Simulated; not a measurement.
**A computed series for BeTe: response to strain**

The reference is BeTe in the zinc blende structure (space group F-43m, No. 216).

```xyz
2
Lattice="0.0000 2.8318 2.8318 2.8318 0.0000 2.8318 2.8318 2.8318 0.0000" Properties=species:S:1:pos:R:3 pbc="T T T"
Be     0.0000     0.0000     0.0000
Te     1.4159     1.4159     1.4159
```

Cartesian axes are those of the cell as printed.

Strains are applied to the cell and any free atomic positions relax; under biaxial strain the out-of-plane vector relaxes too.

Level of theory: PBE, PAW, 420 eV (without spin-orbit coupling).

Notes on the quantities. pressure: mean of the normal stresses, compression positive.

```tsv
change	shortest interatomic distance	out-of-plane strain	band gap	pressure
base	2.452 Å	–	2.03 eV	0.1 kbar
biaxial strain −2.50 %, plane normal [111], relaxed out of plane	2.411 Å	+1.00 %	1.79 eV	25.3 kbar
biaxial strain −2.08 %, plane normal [111], relaxed out of plane	2.417 Å	+0.83 %	1.84 eV	20.7 kbar
biaxial strain −1.25 %, plane normal [111], relaxed out of plane	2.431 Å	?	1.92 eV	12.0 kbar
biaxial strain +0.42 %, plane normal [111], relaxed out of plane	2.453 Å	-0.15 %	2.02 eV	-3.8 kbar
biaxial strain +0.83 %, plane normal [111], relaxed out of plane	2.453 Å	-0.31 %	2.00 eV	-7.3 kbar
biaxial strain +1.25 %, plane normal [111], relaxed out of plane	2.453 Å	-0.47 %	1.99 eV	-10.8 kbar
biaxial strain +1.67 %, plane normal [111], relaxed out of plane	2.453 Å	-0.62 %	1.98 eV	-14.2 kbar
biaxial strain +2.08 %, plane normal [111], relaxed out of plane	2.453 Å	-0.77 %	1.96 eV	-17.3 kbar
biaxial strain +2.50 %, plane normal [111], relaxed out of plane	2.453 Å	?	1.95 eV	-20.5 kbar
```

Task: Fill in the withheld entries from the trend.

Result: 
- biaxial strain −1.25 %, plane normal [111], relaxed out of plane, out-of-plane strain: +0.50 %
- biaxial strain +2.50 %, plane normal [111], relaxed out of plane, out-of-plane strain: -0.92 %

With Te present, leaving out spin-orbit coupling can change the band edges. No phonon test of stability was made.
